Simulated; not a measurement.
## H2O on beta-cristobalite SiO2(111) with single silanols

Surface: beta-cristobalite SiO2(111) with single silanols, 2x2 cell, lowest Si atoms H-capped and held; cell 10.3 x 10.3 Å at 60°; in-plane lattice constant set by hand; about 7 Å thick over the host's atoms, 24 atoms held. All values below come from PBE-D3(BJ) (plane waves to 420 eV, PAW). k mesh 1 x 1 x 1. The slab states were run without spin polarisation. Results hold for this slab, coverage and mesh. Barriers come from a climbing-image nudged elastic band between relaxed ends, or a saddle search from its top (force threshold 0.05 eV/Å), without zero-point or thermal terms. The saddle order is not shown. The ends were relaxed from one prepared geometry each.

1. H2O attacks the fragment of BCl3 (once exchanged) and HCl forms, starting from the surface left by an earlier step (BCl3 exchanges a ligand with a surface O-H group and HCl forms), after HCl has left: barrier 0.46 eV forward and 1.01 eV back, reaction energy -0.55 eV.
2. H2O attacks the fragment of BCl3 (twice exchanged) and HCl forms, starting from the surface left by an earlier step (the surface fragment of BCl3 exchanges a second ligand with a neighbouring O-H group), after HCl has left: the path holds the step and a further gradual relaxation: its top lies 0.59 eV over the relaxed start, the energy is near 0.00 eV before the rise and 0.00 eV after the fall, and the fully relaxed end lies at -0.16 eV (the top comes from a saddle search, the energies along the path from an unfinished band). The reagent first adsorbs with -0.67 eV. Moving HCl into the gas changes the energy by +0.48 eV.

Negative energies mean that energy is released. Adsorption energies are against the free molecule and the surface state that the step starts from.

The cristobalite slab is an idealised model of a hydroxylated silica surface, not a relaxed bulk phase.
